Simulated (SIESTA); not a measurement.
Several settings converged on Tl (P-3m1, 2 atoms in the cell)

```
CELL_PARAMETERS angstrom
      1.72481    -2.98746     0.00000
      1.72481     2.98746     0.00000
      0.00000     0.00000     5.50344
ATOMIC_POSITIONS crystal
  Tl 0.33333 0.66667 0.25909
  Tl 0.66667 0.33333 0.75000
```

Base method: GGA PBE, numerical atomic orbitals TZP, PseudoDojo PBE standard norm-conserving potentials (rewritten from UPF to PSML) (SIESTA).

Base settings: XC.functional = GGA; XC.authors = PBE; potentials = PseudoDojo PBE standard; PAO.BasisSize = TZP; PAO.EnergyShift = 0.01 Ry; MeshCutoff = 400 Ry; kgrid.MonkhorstPack = 5 5 3; OccupationFunction = MP; OccupationMPOrder = 0; ElectronicTemperature = 1160.45 K.

Core times come from one kind of shared machine, to one figure; runs under 30 s give none.

**Shifted k-point meshes**

Only quantities that move along the ladder and can be compared are tabulated.

| kgrid.MonkhorstPack | free energy less the last step's (meV/atom) | pressure (GPa) | largest difference of a force vector from the last step's (eV/Å) | core time / last (rough) |
|---|---|---|---|---|
| 2 2 1 shifted by 0.5 0.5 0.5 | 94.47 | 4.83 | 1.319 | 0.3 |
| 3 3 2 shifted by 0.5 0.5 0.5 | 52.21 | 4.01 | 0.138 | 0.3 |
| 4 4 3 shifted by 0.5 0.5 0.5 | -44.77 | 3.80 | 0.049 | 0.3 |
| 6 6 3 shifted by 0.5 0.5 0.5 | -3.77 | 4.21 | 0.084 | 0.3 |
| 7 7 4 shifted by 0.5 0.5 0.5 | -19.68 | 3.76 | 0.021 | 0.3 |
| 9 9 5 shifted by 0.5 0.5 0.5 | -4.97 | 3.79 | 0.017 | 0.5 |
| 11 11 6 shifted by 0.5 0.5 0.5 | 4.47 | 3.87 | 0.005 | 0.5 |
| 17 17 10 shifted by 0.5 0.5 0.5 | 0.00 | 3.86 | 0.000 | 1 |

Coarsest kgrid.MonkhorstPack that holds the free energy within 2 meV/atom: not settled: the last two steps still differ by 4.5 meV/atom, over half the tolerance, so the ladder does not show it.

Coarsest kgrid.MonkhorstPack that holds the forces within 0.01 eV/Å: not settled: the last two steps still differ by 0.005 eV/Å, over half the tolerance, so the ladder does not show it.

Coarsest kgrid.MonkhorstPack that holds the pressure within 0.05 GPa of the last step, with all finer ones: 11 11 6 shifted by 0.5 0.5 0.5; the step before is off by 0.06 GPa.

**The k-point mesh at a smearing width of 0.3 eV**

In this ladder: ElectronicTemperature = 3481.36 K.

Only quantities that move along the ladder and can be compared are tabulated.

```tsv
kgrid.MonkhorstPack	free energy less the last step's (meV/atom)	pressure (GPa)	largest difference of a force vector from the last step's (eV/Å)	core time / last (rough)
4 4 2	42.60	5.73	0.004	0.2
5 5 3	9.73	3.95	0.041	0.2
6 6 3	11.65	3.82	0.026	0.2
12 12 7	1.55	3.89	0.002	0.4
15 15 8	0.87	3.90	0.000	0.4
21 21 12	0.00	3.91	0.000	1
```

Coarsest kgrid.MonkhorstPack that holds the forces within 0.005 eV/Å of the last step, with all finer ones: 12 12 7, at about 0.4 of the last step's time; the step before is off by 0.026 eV/Å.

Coarsest kgrid.MonkhorstPack that holds the pressure within 0.05 GPa of the last step, with all finer ones: 12 12 7, at about 0.4 of the last step's time; the step before is off by 0.10 GPa.

Coarsest kgrid.MonkhorstPack that holds the free energy within 5 meV/atom of the last step, with all finer ones: 12 12 7, at about 0.4 of the last step's time; the step before is off by 12 meV/atom.

**The width of Methfessel-Paxton smearing**

In this ladder: kgrid.MonkhorstPack = 8 8 5; OccupationMPOrder = 1.

Narrow widths need finer meshes than wide ones, so the last steps can hold mesh noise.

Only quantities that move along the ladder and can be compared are tabulated; pressure and forces are left out, as mesh noise rules them at narrow widths.

```tsv
ElectronicTemperature	free energy less the last step's (meV/atom)	core time / last (rough)
11604.5 K	-6.41	0.6
5802.26 K	-0.08	0.7
3481.36 K	0.05	0.8
2320.9 K	-0.30	0.7
1160.45 K	0.00	1
```

Widest ElectronicTemperature that holds the free energy within 2 meV/atom of the last step, with all finer ones: 5802.26 K; the step before is off by 6.4 meV/atom.

On the base run: the starting cell has typed, rounded lattice constants, without a prior relaxation at this level. Its lattice was rescaled by up to half a per cent. One atom was moved a little off its site on purpose. Values carry the incompleteness of an atom-centred basis. In the base run, with a pressure of about 4 GPa the cell is away from its equilibrium volume at this level. Without a gap this mesh is coarse (it stands for a supercell whose shortest vector is 17 Å).

Left out of this page: 2 runs of the series outside the window shown, repeating another row's setting, or not comparable.
